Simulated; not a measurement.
Starting geometry of a relaxation of a model of amorphous Si16O35 on silicon (001), as a machine-learned potential (CHGNet) left it. It is a model cell: composition and starting density were chosen by hand.

```xyz
83
Lattice="7.7358 0.0000 0.0000 0.0000 7.7358 0.0000 0.0000 0.0000 24.6592" Properties=species:S:1:pos:R:3 pbc="T T T"
Si     1.2670     1.5031    24.1231
Si     3.4445     4.9578    22.9974
Si     5.8965     2.0134     0.7246
Si     5.8851     5.8378     0.1943
Si     1.7780     7.1247     1.7077
Si     1.9478     4.7084     1.9487
Si     5.8091     7.6749     1.7247
Si     5.9066     4.0627     1.7759
Si     7.7318     7.6991     3.1011
Si     0.0767     3.9525     3.1226
Si     3.7728     0.0235     2.9169
Si     3.8986     4.0057     3.0324
Si     0.0524     1.9416     4.3946
Si     7.7346     5.8192     4.5287
Si     3.8068     1.9636     4.3194
Si     3.8427     5.8867     4.4135
Si     1.9445     1.9073     5.8120
Si     1.9528     5.7957     5.8550
Si     5.7782     1.8783     5.6538
Si     5.7527     5.7849     5.7428
Si     1.9357     7.6931     7.2391
Si     1.9128     3.8338     7.1920
Si     5.7888     7.6920     7.0590
Si     5.7318     3.8038     7.0011
Si     7.6381     7.4948     8.5281
Si     7.6086     3.8533     8.4186
Si     3.9210     7.6128     8.5352
Si     3.8903     3.7365     8.5121
Si     7.0566     1.8271     9.3773
Si     6.7215     5.5292     9.8384
Si     4.7185     1.7716     9.6521
Si     4.2950     5.6291     9.7839
Si     0.4275     5.5142    22.5001
Si     5.5903     1.8607    12.6138
Si     0.7138     2.6637    13.1435
Si     5.5217     2.2611    19.5787
Si     1.0073     0.7251    15.5437
Si     3.8860     7.2547    19.4117
Si     3.3734     6.7566    16.5767
Si     3.6492     4.8776    18.8401
Si     2.5234     4.9329    12.4941
Si     5.9092     7.3408    14.6991
Si     1.0381     0.0150    20.4162
Si     3.2759     2.8061    23.8430
Si     7.4512     2.5144    21.8681
Si     7.4921     5.3023    12.9370
Si     0.6005     1.7974    18.3915
Si     4.3000     3.7469    14.5636
O      4.6580     2.0944    24.2707
O      1.9269     5.6035    23.1157
O      2.4038     1.6973    22.9100
O      3.3373     4.9408    13.9196
O      3.3086     5.2067    17.1515
O      7.0315     5.8130    23.6094
O      3.3916     0.0101    17.8757
O      6.3574     6.1421    13.7132
O      6.7649     2.3167    18.5046
O      0.2968     4.0186    21.8429
O      1.3560     1.5946    14.1942
O      0.6434     1.4839    21.0265
O      6.9953     5.0273    11.4247
O      0.9789     1.7514    16.7919
O      0.5206     0.1688    18.8610
O      2.1031     7.2505    15.6591
O      0.2712     6.5848    21.2534
O      7.2440     0.0959    15.4701
O      7.7081     3.9429    13.8660
O      1.2694     0.0801     0.2026
O      1.9871     2.7315     0.3413
O      4.4930     3.4288    19.0773
O      4.6632     1.5083    11.3410
O      4.7713     6.8743    15.7420
O      1.2543     5.9659    12.8024
O      5.1144     3.3055    13.1866
O      7.5264     1.9214    23.4329
O      2.6470     7.5523    20.4729
O      4.9736     0.7336    19.6902
O      5.9971     2.5848    21.1395
O      3.4312     5.4447    11.2805
O      4.3879     5.7650    24.0810
O      7.2318     1.8717    12.3666
O      1.9026     3.3832    12.2580
O      5.2602     0.7807    13.7946
```

Computed with PBE, scalar-relativistic without spin-orbit coupling (plane waves to 420 eV, PAW). Sampling: a 2×2×1 Γ-centred mesh; Fermi-Dirac width 0.05 eV; no spin polarisation. The cell may change along c alone.

Cut-offs for bonds: Si-Si 2.60 Å, Si-O 1.98 Å, O-O 1.58 Å. Two cations that share two anions don't count as bonded, nor two that share one unless they lie closer than Si-Si 2.38 Å.

### Question
What does the relaxation do?

### Answer
The energy falls by 34 meV/atom in 30 steps, and the largest force component goes from 1.75 to 0.022 eV/Å. The run converged. The volume changes by -3.5 %, to 1424.4 Å³ (the energy change holds a step of up to some meV/atom where a fresh plane-wave basis is taken at the new cell). Stress components of up to 2.1 GPa stay. Mean coordination at one set of cut-offs (metal atoms count anions alone where O, N, F or Cl are present; crystal and film together): Si 3.83 to 3.85, O 2.00 to 2.03. A later run seeded with moments kept them and lay lower, so this end isn't the lowest state found.

### Question
Which 12 atoms move most, and how (Å, apart from the cell's own change and a common shift)?

### Answer

```tsv
atom	dx	dy	dz
Si40	0.51	0.85	0.77
O77	-0.39	1.12	0.39
O70	0.66	1.04	0.18
O80	0.62	0.07	-1.02
O53	-0.07	0.63	0.96
O49	0.44	-0.33	-0.95
Si38	0.10	0.89	0.17
Si2	0.32	0.12	-0.80
Si36	0.17	0.73	0.13
O78	0.38	0.64	0.12
Si44	0.60	0.13	-0.41
O58	0.68	-0.19	0.15
```
